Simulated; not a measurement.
System: antifluorite Na2Te. Method: PBEsol (PAW).

Settings: plane-wave cutoff 520 eV, 8×8×8 k mesh, Fermi–Dirac smearing 0.01 eV, scalar-relativistic PAW data made under PBE.

Cell (measured lattice):

```cif
data_Na2Te
_chemical_formula_sum 'Na2 Te1'
_space_group_name_H-M_alt 'P 1'
_space_group_IT_number 1
_cell_length_a 5.16188
_cell_length_b 5.16188
_cell_length_c 5.16188
_cell_angle_alpha 60.000
_cell_angle_beta 60.000
_cell_angle_gamma 60.000
loop_
_space_group_symop_operation_xyz
  'x, y, z'
loop_
_atom_site_label
_atom_site_type_symbol
_atom_site_fract_x
_atom_site_fract_y
_atom_site_fract_z
_atom_site_occupancy
Na1 Na 0.25000 0.25000 0.25000 1
Na2 Na 0.75000 0.75000 0.75000 1
Te1 Te 0.00000 0.00000 0.00000 1
```

Task: Predict the band gap.

Result: 
* **band gap**: 1.96 eV

Note: cell and atoms aren't relaxed at this level (pressure -0.4 GPa).

Spin–orbit coupling is not included; with these elements it can move the gap by several tenths of an eV or more.

The computed numbers hold no vibrational or temperature effects.
